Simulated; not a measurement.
The reference is Rh in the fcc (Cu type) structure (space group Fm-3m, No. 225; a = 3.832 Å; relaxed with 0.1 eV smearing). Axes: x, y, z lie along the cube axes.

Method: PBE, PAW, 420 eV (no spin-orbit coupling).

Before the change:

The shortest interatomic distance is 2.710 Å.

It is then changed as follows: a pure shear with ε_xy = ε_yx = 0.0086, atoms relaxed at fixed cell.

**Question.** What does the calculation give for the energy relative to the base, stress and shortest interatomic distance after the change?

**Answer.** The energy increases by 2.4 meV/atom; the stress (xx, yy, zz, yz, xz, xy; compression positive) is (0.2, 0.2, 0.0, 0.0, 0.0, -3.1) GPa; the shortest interatomic distance falls by 0.0233 Å to 2.686 Å.

The cells carry an imposed strain or load. Stability against distortions was not tested. The final runs are not spin-polarised.
